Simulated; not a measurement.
A computed series for Li2S: pressure series

The reference is Li2S in the anti-fluorite structure (space group Fm-3m, No. 225; a = 5.655 Å).

Cell and atoms are relaxed at each pressure.

Calculations: PBEsol/PAW, scalar-relativistic without spin-orbit coupling.

Notes on the quantities. enthalpy: H = E + PV relative to the base's energy.

```csv
variant,smallest direct gap,band gap,enthalpy,electron mass,shortest interatomic distance
base,4.21 eV,3.20 eV,–,"0.62 mₑ along k, 0.33 mₑ across (at X)",2.449 Å
pressure −2 GPa,3.95 eV,3.24 eV,-0.19 eV/atom,"0.64 mₑ along k, 0.34 mₑ across (at X)",2.492 Å
pressure −1 GPa,4.09 eV,3.22 eV,-0.10 eV/atom,"0.63 mₑ along k, 0.33 mₑ across (at X)",2.469 Å
pressure 0.3 GPa,4.25 eV,3.20 eV,+0.03 eV/atom,"0.63 mₑ along k, 0.33 mₑ across (at X)",2.443 Å
pressure 0.7 GPa,4.30 eV,3.19 eV,+0.07 eV/atom,"0.62 mₑ along k, 0.33 mₑ across (at X)",2.435 Å
pressure 1.5 GPa,4.39 eV,3.18 eV,+0.14 eV/atom,"0.61 mₑ along k, 0.32 mₑ across (at X)",2.421 Å
pressure 3 GPa,4.55 eV,3.15 eV,+0.27 eV/atom,"0.61 mₑ along k, 0.32 mₑ across (at X)",2.398 Å
pressure 5 GPa,4.74 eV,3.11 eV,+0.45 eV/atom,"0.60 mₑ along k, 0.31 mₑ across (at X)",2.370 Å
pressure 7.5 GPa,4.87 eV,3.07 eV,+0.66 eV/atom,"0.60 mₑ along k, 0.31 mₑ across (at X)",2.339 Å
pressure 10 GPa,4.91 eV,3.02 eV,+0.86 eV/atom,"0.59 mₑ along k, 0.30 mₑ across (at X)",2.313 Å
```

Load acts through the strain it causes; cell and atoms are relaxed under it. Masses are band curvatures over ±0.01 Å⁻¹ around the edge. Along k means along the line from Γ to the band edge. Whether these cells are dynamically stable was not tested. No other phases were tried under pressure.
